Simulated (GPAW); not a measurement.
**Worked example: self-consistent single point of LiAsF6 (R-3, 8 atoms in the cell) in GPAW**

Level of theory: PBEsol, GPAW PAW datasets PBEsol (made by gpaw-setup) (plane waves; GPAW 25.7.0).

Input as run:

```python
from ase import Atoms
from ase.units import GPa
from gpaw import GPAW

atoms = Atoms(['Li', 'As', 'F', 'F', 'F', 'F', 'F', 'F'],
              cell=[[2.474417, 1.428605, 4.379378],
                    [-2.474417, 1.428605, 4.379378],
                    [0.000000, -2.857211, 4.379378]],
              scaled_positions=[[0.500000, 0.500000, 0.500000],
                                [0.000000, 0.000000, 0.000000],
                                [0.888100, 0.649977, 0.229230],
                                [0.111900, 0.350023, 0.770770],
                                [0.229230, 0.888100, 0.649977],
                                [0.770770, 0.111900, 0.350023],
                                [0.649977, 0.229230, 0.888100],
                                [0.350023, 0.770770, 0.111900]],
              pbc=True)

calc = GPAW(mode={'name': 'pw', 'ecut': 950},
            xc='PBEsol',
            kpts={'size': (4, 4, 4), 'gamma': True},
            occupations={'name': 'fermi-dirac', 'width': 0.0},
            nbands=-6,
            convergence={'density': 1e-05, 'bands': -4},
            symmetry={'symmorphic': False, 'tolerance': 0.0005},
            maxiter=120,
            txt='-')

atoms.calc = calc

energy = atoms.get_potential_energy()
print('Energy (eV):', round(energy, 6))
forces = atoms.get_forces()
print('Forces (eV/Ang):')
print(forces.round(5))
stress = atoms.get_stress()
print('Stress (GPa, Voigt):', (stress / GPa).round(4))
```

The program printed (abridged):

```
Input parameters:
  convergence: {bands: -4,
                density: 1e-05}
  kpts: {gamma: True,
         size: (4, 4, 4)}
  maxiter: 120
  mode: {ecut: 950,
         name: pw}
  nbands: -6
  occupations: {name: fermi-dirac,
                width: 0.0}
  symmetry: {symmorphic: False,
             tolerance: 0.0005}
  xc: PBEsol

species:
  Li:
    name: Lithium
    Z: 3.0
    valence: 1
    core: 2
    charge: 0.0
    file: Li.PBEsol.gz

    # Using partial waves for Li as LCAO basis

  As:
    name: Arsenic
    Z: 33.0
    valence: 5
    core: 28
    charge: 0.0
    file: As.PBEsol.gz

    # Using partial waves for As as LCAO basis

  F:
    name: Fluorine
    Z: 9.0
    valence: 7
    core: 2
    charge: 0.0
    file: F.PBEsol.gz

    # Using partial waves for F as LCAO basis

Reference energy: -77896.557822  # eV

Spin-paired calculation

Convergence criteria:
 Maximum [total energy] change in last 3 cyles: 0.0005 eV / valence electron
 Maximum integral of absolute [dens]ity change: 1e-05 electrons / valence electron
 Maximum integral of absolute [eigenst]ate change: 4e-08 eV^2 / valence electron
 Maximum number of scf [iter]ations: 120

Symmetries present (total): 6
Symmetries with fractional translations: 0
64 k-points: 4 x 4 x 4 Monkhorst-Pack grid + [1/8,1/8,1/8]
14 k-points in the irreducible part of the Brillouin zone
       k-points in crystal coordinates                weights
   0:     0.00000000    0.00000000    0.00000000          1/64
   1:     0.25000000    0.00000000   -0.25000000          6/64
   2:     0.25000000    0.00000000    0.00000000          6/64
   [... 7 lines left out ...]
          ...
  13:     0.50000000    0.50000000    0.50000000          1/64

Wave functions: Plane wave expansion
  Cutoff energy: 950.000 eV
  Number of coefficients (min, max): 6157, 6220
  Pulay-stress correction: 0.000000 eV/Ang^3 (de/decut=0.000000)

Occupation numbers: # Zero width

Eigensolver

Densities:
  Coarse grid: 40*40*40 grid
  Fine grid: 80*80*80 grid
  Total Charge: 0.000000

Density mixing:
  Method: separate
  Backend: pulay
  Linear mixing parameter: 0.05
  old densities: 5
  Damping of long wavelength oscillations: 50

Hamiltonian:
  XC and Coulomb potentials evaluated on a 80*80*80 grid
  External potential:
    NoExternalPotential

XC parameters: PBEsol with 2 nearest neighbor stencil

Number of atoms: 8
Number of atomic orbitals: 32
Number of bands in calculation: 30
Number of valence electrons: 48
Bands to converge: 26

Density initialized from atomic densities
  30 bands from LCAO basis set

Atomic positions and initial magnetic moments

Positions:
   0 Li     0.000000   -0.000001    6.569067    ( 0.0000,  0.0000,  0.0000)
   1 As     0.000000    0.000000    0.000000    ( 0.0000,  0.0000,  0.0000)
   2 F      0.589216    1.542346    7.739705    ( 0.0000,  0.0000,  0.0000)
   3 F     -0.589216   -1.542347    5.398429    ( 0.0000,  0.0000,  0.0000)
   4 F     -1.630319   -0.260898    7.739705    ( 0.0000,  0.0000,  0.0000)
   5 F      1.630319    0.260897    5.398429    ( 0.0000,  0.0000,  0.0000)
   6 F      1.041104   -1.281450    7.739705    ( 0.0000,  0.0000,  0.0000)
   7 F     -1.041104    1.281449    5.398429    ( 0.0000,  0.0000,  0.0000)

Unit cell:
           periodic     x           y           z      points  spacing
  1. axis:    yes    2.474417    1.428605    4.379378    40     0.1019
  2. axis:    yes   -2.474417    1.428605    4.379378    40     0.1019
  3. axis:    yes    0.000000   -2.857211    4.379378    40     0.1019

  Lengths:   5.229016   5.229016   5.229016
  Angles:   56.485598  56.485598  56.485599

Effective grid spacing dv^(1/3) = 0.1132

     iter     time        total  log10-change:
                         energy   eigst   dens
iter:   1 --:--:--   -41.740219   -0.04
iter:   2 --:--:--   -40.805394   -1.22  -1.05
iter:   3 --:--:--   -37.958694   -0.10  -1.10
iter:   4 --:--:--   -38.035750   -0.74  -1.46
iter:   5 --:--:--   -38.030909   -0.74  -1.58
iter:   6 --:--:--   -37.919331   -1.44  -1.88
iter:   7 --:--:--   -37.919935   -2.00  -2.35
iter:   8 --:--:--   -37.911958c  -2.10  -2.36
iter:   9 --:--:--   -37.912008c  -3.34  -2.70
iter:  10 --:--:--   -37.909943c  -2.78  -2.67
iter:  11 --:--:--   -37.909921c  -4.01  -2.96
iter:  12 --:--:--   -37.909656c  -3.96  -3.21
iter:  13 --:--:--   -37.909656c  -5.58  -3.92
iter:  14 --:--:--   -37.909676c  -5.06  -3.98
iter:  15 --:--:--   -37.909657c  -5.40  -3.82
iter:  16 --:--:--   -37.909658c  -6.34  -4.10
iter:  17 --:--:--   -37.909658c  -7.17  -4.36
iter:  18 --:--:--   -37.909658c  -6.63  -4.43
iter:  19 --:--:--   -37.909658c  -7.89c -4.62
iter:  20 --:--:--   -37.909658c  -7.79c -4.77
iter:  21 --:--:--   -37.909658c  -7.46c -4.82
iter:  22 --:--:--   -37.909658c  -8.72c -5.41c

Converged after 22 iterations.

Dipole moment: (-0.000000, -0.000000, -0.000000) |e|*Ang

Energy contributions relative to reference atoms: (reference = -77896.557822)

Kinetic:        +42.595014
Potential:      -38.965866
External:        +0.000000
XC:             -41.697391
Entropy (-ST):   +0.000000
Local:           +0.158586
SIC:             +0.000000
--------------------------
Free energy:    -37.909658
Extrapolated:   -37.909658

Showing only first 2 kpts
 Kpt  Band  Eigenvalues  Occupancy
  0    22     -1.58878    2.00000
  0    23     -1.58877    2.00000
  0    24      3.65789    0.00000
  0    25      9.57804    0.00000

  1    22     -1.63576    2.00000
  1    23     -1.60574    2.00000
  1    24      4.25023    0.00000
  1    25      9.24263    0.00000

Fermi level: 1.04052

Gap: 5.235 eV
Transition (v -> c):
  (s=0, k=11, n=23, [0.50, 0.50, 0.00]) -> (s=0, k=0, n=24, [0.00, 0.00, 0.00])
Direct/indirect transitions are different
Direct gap: 5.247 eV
Transition at: (s=0, k=0, n=23, [0.00, 0.00, 0.00])
Energy (eV): -37.909658

Forces in eV/Ang:
  0 Li    0.00000    0.00000   -0.00000
  1 As    0.00000    0.00000    0.00000
  2 F    -0.03703    0.11242    0.08448
  3 F     0.03703   -0.11242   -0.08448
  4 F    -0.07885   -0.08828    0.08448
  5 F     0.07885    0.08828   -0.08448
  6 F     0.11587   -0.02415    0.08448
  7 F    -0.11587    0.02415   -0.08448

Stress tensor:
     0.008909    -0.000000    -0.000000
     0.000000     0.008909     0.000000
    -0.000000     0.000000     0.008835
Stress (GPa, Voigt): [ 1.4273  1.4273  1.4155  0.     -0.     -0.    ]
```

The run converged in 22 iterations. GPAW prints stress with tension positive.

At such cutoffs GPAW's stress carries a finite-basis (Pulay) error, which enters relaxed cells too; its log prints stress with tension positive.

The starting cell comes from a database of computed structures (which also holds hypothetical and non-ambient phases and stackings), without a prior relaxation at this level. Its lattice was rescaled by a random factor within 2.5 % of one.

Cost on one core of a shared machine: roughly 40 s.
